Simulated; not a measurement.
Pair distribution function (B-N) of BN (zinc blende), cell B108N108, with the crystal as the starting point, held near 10 GPa [in the run: it stayed crystalline; mean temperature 297 K (target 300 K); density 3.53 g/cm³; mean pressure 9.6 GPa against a target of 10; Γ point only, which a denser mesh shifts by -0.1 GPa in pressure and 0.00 eV/Å in forces], from MD at 297 K. The numbers are results of PBE (plane waves, PAW), not measurements. Volume per atom 5.84 Å³, mean pressure 9.6 GPa.

```
r (Å) | g(r)
     0.90 |  0.00
     0.94 |  0.00
     0.98 |  0.00
     1.02 |  0.00
     1.06 |  0.00
     1.10 |  0.00
     1.14 |  0.00
     1.18 |  0.00
     1.22 |  0.00
     1.26 |  0.00
     1.30 |  0.00
     1.34 |  0.00
     1.38 |  0.00
     1.42 |  0.00
     1.46 | # 0.32
     1.50 | ########## 4.88
     1.54 | ############################## 14.8
     1.58 | ########################### 13.4
     1.62 | ######### 4.22
     1.66 | # 0.50
     1.70 |  0.03
     1.74 |  0.00
     1.78 |  0.00
     1.82 |  0.00
     1.86 |  0.00
     1.90 |  0.00
     1.94 |  0.00
     1.98 |  0.00
     2.02 |  0.00
     2.06 |  0.00
     2.10 |  0.00
     2.14 |  0.00
     2.18 |  0.00
     2.22 |  0.00
     2.26 |  0.00
     2.30 |  0.00
     2.34 |  0.00
     2.38 |  0.00
     2.42 |  0.00
     2.46 |  0.00
     2.50 |  0.00
     2.54 |  0.00
     2.58 |  0.00
     2.62 |  0.00
     2.66 |  0.00
     2.70 |  0.00
     2.74 |  0.00
     2.78 |  0.00
     2.82 |  0.01
     2.86 | # 0.26
     2.90 | #### 1.95
     2.94 | ############# 6.62
     2.98 | ###################### 10.8
     3.02 | ################# 8.20
     3.06 | ###### 2.92
     3.10 | # 0.49
     3.14 |  0.03
     3.18 |  0.00
     3.22 |  0.00
     3.26 |  0.00
     3.30 |  0.00
     3.34 |  0.00
     3.38 |  0.00
     3.42 |  0.00
     3.46 |  0.00
     3.50 |  0.00
     3.54 |  0.00
     3.58 |  0.00
     3.62 |  0.00
     3.66 |  0.00
     3.70 |  0.00
     3.74 |  0.00
     3.78 |  0.04
     3.82 | # 0.49
     3.86 | ##### 2.39
     3.90 | ########### 5.49
     3.94 | ############ 5.88
     3.98 | ###### 2.97
     4.02 | ## 0.74
     4.06 |  0.08
     4.10 |  0.01
     4.14 |  0.00
     4.18 |  0.00
     4.22 |  0.00
     4.26 |  0.00
     4.30 |  0.00
     4.34 |  0.00
     4.38 |  0.00
     4.42 |  0.00
     4.46 |  0.00
```

### Question
Read off where the first shell ends and the number of neighbours in it.

### Answer
g is nil from 1.7 to 2.8 Å, so any cut there serves; 4.0 N round each B and 4.0 B round each N in the shell, from n = 4πρ∫r²g(r)dr, where ρ is the number density of the neighbour species alone (half that of all atoms).
